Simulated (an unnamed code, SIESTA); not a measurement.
An unnamed-code input for a relaxation of cell and atoms of Ga2Pt (Fm-3m, 3 atoms in the cell) (DFT, PBEsol, plane waves, PAW files made with PBE):

Unnamed-code input:
```yaml
crystal:
  lattice:
    - [0.000000, 2.967920, 2.967920]
    - [2.967920, 0.000000, 2.967920]
    - [2.967920, 2.967920, 0.000000]
  atoms:
    - { symbol: Ga, position: [0.750000, 0.750000, 0.750000] }
    - { symbol: Ga, position: [0.250000, 0.250000, 0.250000] }
    - { symbol: Pt, position: [0.000000, 0.000000, 0.000000] }
kpoints:
  mp_grid: { grid: [8, 8, 8] }
hamiltonian:
  xc: pbesol
  pseudopotentials: { paw: { folder: ./paw }, kind: paw }
scf:
  occupations: { method: gaussian, width: 0.02 Ry }
relax:
  cell: {}
output:
  forces: true
  eigenvalues: true
  stress: true
```

Give the SIESTA input for the same structure, mesh, smearing and functional.

One input that does it (others would too):

```
# files in the folder: Ga.psml Pt.psml (PseudoDojo PBEsol standard)
SystemName  Ga2Pt
SystemLabel Ga2Pt

NumberOfAtoms                3
NumberOfSpecies              2
%block ChemicalSpeciesLabel
  1 31 Ga
  2 78 Pt
%endblock ChemicalSpeciesLabel
LatticeConstant              1.0 Ang
%block LatticeVectors
     0.000000000    2.967920000    2.967920000
     2.967920000    0.000000000    2.967920000
     2.967920000    2.967920000    0.000000000
%endblock LatticeVectors
AtomicCoordinatesFormat      Fractional
%block AtomicCoordinatesAndAtomicSpecies
     0.750000000    0.750000000    0.750000000  1
     0.250000000    0.250000000    0.250000000  1
     0.000000000    0.000000000    0.000000000  2
%endblock AtomicCoordinatesAndAtomicSpecies

XC.functional                GGA
XC.authors                   PBEsol
PAO.BasisSize                TZP
PAO.EnergyShift              0.005 Ry
MeshCutoff                   300 Ry
%block kgrid.MonkhorstPack
    8   0   0  0.0
    0   8   0  0.0
    0   0   8  0.0
%endblock kgrid.MonkhorstPack
OccupationFunction           MP
OccupationMPOrder            0
ElectronicTemperature        272.0 meV

MaxSCFIterations             150
SCF.Mixer.Method             Broyden
SCF.Mixer.Weight             0.25
SCF.Mixer.History            8
SCF.DM.Tolerance             1.0E-04
Diag.ParallelOverK           true
MD.TypeOfRun                 CG
MD.Steps                     40
MD.MaxForceTol               0.02 eV/Ang
MD.VariableCell              true
MD.MaxStressTol              0.05 GPa
WriteForces                  true
Charge.Mulliken              end
```

Basis, cutoffs, solver keys and any potentials are the target program's own. This input uses DFT, GGA PBEsol, numerical atomic orbitals TZP, PseudoDojo PBEsol standard norm-conserving potentials (rewritten from UPF to PSML). The width in Ry is rounded to four decimals.

The starting cell comes from a database of computed structures (which also holds hypothetical and non-ambient phases and stackings), without a prior relaxation at this level.
